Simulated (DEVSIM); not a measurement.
System: Al/ZrO2/p-Si capacitor, at 300 K.

```
layer (left to right)  material  thickness (nm)  Na (cm⁻³)
---------------------  --------  --------------  ---------
1                          ZrO2            6.90          -
2                            Si            1700     1.1e17
```

Metal gate on the left, work function 4.1 eV. Fixed charge at the semiconductor interface -1.1e11 cm⁻² (in units of +e); no interface traps.

This is a model device: material constants are rounded textbook-type values typed into the input, and sizes, dopings and lifetimes were drawn at random. Values at 300 K.

```tsv
parameter	ZrO2	Si
gap (eV)	5.7	1.124
affinity (eV)	2.6	4.05
permittivity	25	11.7
Nc (cm⁻³)	-	2.86e19
Nv (cm⁻³)	-	3.1e19
```

Model (solved in DEVSIM): 1D Poisson equation in equilibrium, Boltzmann statistics, complete ionisation; no quantum confinement or tunnelling. Metal contacts follow the ideal Schottky-Mott rule: no Fermi-level pinning, no interface dipoles.

Base results: flat-band voltage (V) -0.92; threshold voltage (band bending 2φF) (V) -0.03; capacitance of the dielectric stack (μF/cm²) 3.21.

Problem. What follows from this one change: fixed charge -1.1e+11 → 3.49e+12 cm^-2?

Solution. flat-band voltage -0.92 → -1.10 V; threshold voltage (band bending 2φF) -0.03 → -0.21 V; capacitance of the dielectric stack little changed (3.21 μF/cm²).

Problem. What follows from this one change: gate work function 4.1 → 4.4 eV?

Solution. flat-band voltage -0.92 → -0.62 V; threshold voltage (band bending 2φF) -0.03 → 0.27 V; capacitance of the dielectric stack little changed (3.21 μF/cm²).

Problem. What follows from this one change: ZrO2 thickness 0.0069 → 0.0083 μm?

Solution. flat-band voltage little changed (-0.92 V); threshold voltage (band bending 2φF) -0.03 → -0.02 V; capacitance of the dielectric stack 3.21 → 2.67 μF/cm².
